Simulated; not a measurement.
A user runs the unnamed code on Zr₃O (R-3c, 8 atoms in the cell) and asks whether the run is sound. The aim is a self-consistent single point with DFT, PBEsol, plane waves, default PAW files made with PBE.

Cell that was meant: a = 6.1349 Å, b = 6.1349 Å, c = 6.1349 Å, α = 54.88°, β = 54.88°, γ = 54.88°.

Part of the input:

Unnamed-code input:
```yaml
  xc: pbesol
  pseudopotentials: { kind: paw }
scf:
  occupations: { method: fixed }
output:
  forces: true
  eigenvalues: true
```

The program printed (abridged):

```
WARN dft: RAYON_NUM_THREADS=1 ignored (pool sized by the plan → 1); use --threads N
Pseudopotentials: kind: paw
   [... lines left out ...]
PAW frozen core: O, regenerated for the run's functional, and the local potential with it
Initial density: superposition of atomic densities (neutral atoms: chi_scale 0, normalization atom), corrected by the library's trained network
Initial wavefunctions: pseudopotential atomic-orbital guess
Eigensolver: davidson
Functional: x = pbesol(κ = 0.804, μ = 0.12345679012345678), c = pbesol(β = 0.046)
SCF iter   1: F=—  HF=-25900.149006 eV  |F-HF|=—  |Δ(HF+E_count)|=         —  Δρ=6.57e-3  dr2=7.84e-2  ethr=1.77e-3  ⟨swp⟩=4.1  Hψ=7702  notcnv=0  defer=251
all-band conjugate gradients solve this SCF's bands
   [... lines left out ...]
WARN: the bands overlap at the fill by count (42 filled at each k-point of a channel) …
SCF 1 converged in 7 iterations: F = -25900.124525 eV  dr2 = 1.09e-8
Free energy (F): -25900.124525 eV
Internal energy: -25900.124525 eV  (E = F + TS)
E sigma→0 (E₀):  -25900.124525 eV
Fermi energy:    14.812028 eV
--- Forces (eV/Å), atoms counted from 1 ---
  atom   1  Zr     0.06940678    -0.00000000     0.00000000
  atom   2  Zr    -0.06940678     0.00000000    -0.00000000
  atom   3  Zr    -0.03470339     0.06010803     0.00000000
  atom   4  Zr     0.03470339    -0.06010803    -0.00000000
  atom   5  Zr    -0.03470339    -0.06010803     0.00000000
  atom   6  Zr     0.03470339     0.06010803    -0.00000000
  atom   7  O     -0.00000000     0.00000000     0.00000000
  atom   8  O      0.00000000     0.00000000     0.00000000
--- Stress (GPa, compression-positive) ---
       -4.424951       0.000000      -0.000000
       -0.000000      -4.424951       0.000000
       -0.000000       0.000000      -4.073564
  P = ⅓ Tr σ = -4.3078 GPa (-43.078 kbar)
  The stress holds the Pulay correction. Without it, at fixed plane waves, as pw.x and ABINIT print it: P = -4.4871 GPa
```

Task: Is this run sound? If not, what is wrong?

Result: The results are close to the sound ones and would serve for rough work. The doubtful point is fixed (insulator-type) occupations in a metal. A metal has bands that cross the Fermi level, so filling the same number of bands at every k-point puts electrons into the wrong states. The run converged in 7 iterations without an error; against the sound input the free energy rises by 2.4 meV/atom, the pressure moves little (-4.33 to -4.31 GPa) and the largest force goes from 0.082 to 0.069 eV/Å. The full log also holds (shortened here): “WARN: iter 1: σ=0 fill of 42 bands saw a band overlap (occupied 14.8186 eV > unoccupied 14.5489 eV) — on an unconverged iterate often a transient of an (band_overlap_at_count)”.

The sound input it was made from differs as follows (other fixes are possible):
```diff
-  occupations: { method: fixed }
+  occupations: { method: cold, width: 0.1 }
```

With that input, the run converged in 7 iterations: free energy E − TS (on the zero of these files) -25900.1434 eV; Fermi level (on the code's own zero) 14.63 eV; pressure -4.33 GPa; largest force (vector length) 0.082 eV/Å (DFT, PBEsol, plane waves, default PAW files made with PBE).

On the sound input: the starting cell comes from a database of computed structures (which also holds hypothetical and non-ambient phases and stackings), without a prior relaxation at this level. With a pressure of about -4 GPa the cell is away from its equilibrium volume at this level. The unnamed code's pressure includes its estimate of the finite-basis (Pulay) stress.
